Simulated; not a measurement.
# One system, several functionals: SiC (wurtzite, 2H), pyramidal I {10-11} plane, cut in the gap of 1.08 Å between C and Si layers, slip along 1/3<11-20>

Plane waves (420 eV; r2SCAN 500 eV), PAW. Every level runs on PBE's geometry and lattice, references too; where a level's own lattice differs, its energies carry a bias. One fault in a tilted cell, atoms relaxed along the normal alone, height held. The relaxation kept the symmetry of its start, so a lower minimum of less symmetry isn't excluded. Γ-centred 9×5×2 mesh, Fermi-Dirac smearing of 0.05 eV. Spin-orbit coupling is left out.

| level | highest fault energy of the shifts 1/6, 1/3, 1/2 and 2/3 (J/m²) | pressure of the bulk reference at PBE's lattice (GPa) | cost of a single point against PBEsol's (rough) |
|---|---|---|---|
| LDA | 3.96 | -7.5 | 1 |
| PBEsol | 4.03 | -3.4 | 1 |
| PBE | 4.07 | 0.0 | like PBEsol |
| r2SCAN | 4.29 | -3.5 | 3 |
